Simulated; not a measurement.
**(Al,Si)(P,Si): AlPSi2**

A 64-atom cell of (Al,Si)(P,Si) started in the zinc blende structure, site fractions Al 0.500, Si 0.500, P 0.500, Si 0.500, short-range order -0.06 in the first shell of the mixed sites (0 is random, a negative value favours unlike neighbours), space group P1 at the end.

The mixing enthalpy is taken against the end members in the zinc blende type, relaxed in the same cell and mesh.

Method: PBE (plane waves to 420 eV, PAW). Scalar-relativistic, without spin–orbit coupling; PBE gaps are too small against experiment. Its k-point mesh 2×2×2 shifted by 0.5, 0.5, 0.5, Fermi–Dirac width 0.01 eV.

| Quantity | Result |
|---|---|
| volume per atom | 20.95 Å³ |
| Al–Si bonds | 2.417 Å on average, from 2.367 to 2.461 (35) |
| P–Si bonds | 2.351 Å on average, from 2.252 to 2.468 (35) |
| Al–P bonds | 2.429 Å on average, from 2.354 to 2.509 (29) |
| Si–Si bonds | 2.359 Å on average, from 2.290 to 2.425 (29) |
| mixing enthalpy per site of the first mixed sublattice | 463 meV |
| departure of the mean lattice parameter from Vegard's line | +0.4 % |
| PBE gap over the mesh and listed points off it | closed or nearly so |

```
CELL_PARAMETERS angstrom
     10.99776     0.00604    -0.00172
      0.00605    11.03992     0.00462
     -0.00173     0.00462    11.04565
ATOMIC_POSITIONS crystal
  Al 0.50116 0.99930 0.99879
  Si 0.74581 0.25096 0.00207
  Al 0.75098 0.00188 0.24882
  Si 0.99910 0.00114 0.00277
  Al 0.25043 0.24689 0.99644
  Al 0.50004 0.50328 0.00233
  Si 0.75610 0.75353 0.00086
  Al 0.24847 0.99310 0.25173
  Si 0.49928 0.25905 0.25064
  Si 0.74916 0.50208 0.24815
  Al 0.49269 0.00055 0.50183
  Al 0.75303 0.24952 0.50113
  Al 0.75120 0.99849 0.75503
  Al 0.00115 0.49859 0.99453
  Si 0.25131 0.75009 0.00345
  Si 0.99912 0.24792 0.25023
  Si 0.25367 0.49704 0.25198
  Si 0.50401 0.74819 0.24894
  Al 0.00045 0.00016 0.49550
  Si 0.25322 0.25226 0.49874
  Si 0.50201 0.49853 0.49569
  Al 0.74646 0.74694 0.49963
  Si 0.25308 0.00376 0.75000
  Si 0.50330 0.24386 0.74645
  Al 0.74930 0.49871 0.74700
  Si 0.00119 0.74923 0.24539
  Al 0.00073 0.50032 0.50459
  Al 0.24370 0.75019 0.50461
  Si 0.00162 0.25142 0.75277
  Al 0.24404 0.50322 0.75150
  Al 0.49868 0.75032 0.75159
  Si 0.00019 0.75479 0.75024
  P  0.62118 0.13255 0.12839
  Si 0.87224 0.37422 0.12756
  P  0.87782 0.13050 0.36979
  Si 0.12258 0.12263 0.12613
  Si 0.37479 0.37631 0.12867
  P  0.63206 0.63002 0.12704
  P  0.87683 0.87321 0.12224
  P  0.37732 0.13502 0.37279
  P  0.62599 0.38051 0.37288
  P  0.87443 0.62269 0.36566
  Si 0.62292 0.12398 0.62365
  Si 0.87904 0.37030 0.62731
  P  0.87508 0.12581 0.88318
  Si 0.12753 0.62251 0.12727
  P  0.37863 0.86549 0.12579
  P  0.12968 0.37565 0.37514
  P  0.37691 0.61899 0.37494
  Si 0.61841 0.87436 0.37114
  Si 0.12651 0.12735 0.62746
  P  0.37850 0.37802 0.61768
  P  0.61600 0.61529 0.61828
  Si 0.87779 0.87403 0.62568
  P  0.37641 0.12491 0.86853
  Si 0.62067 0.37067 0.87361
  Si 0.87453 0.63115 0.87422
  Si 0.11885 0.86644 0.37144
  P  0.12056 0.62851 0.62937
  Si 0.36863 0.87642 0.62905
  Si 0.12519 0.36873 0.87149
  P  0.37094 0.62870 0.88044
  Si 0.62961 0.86999 0.88409
  Si 0.12772 0.87972 0.87565
```
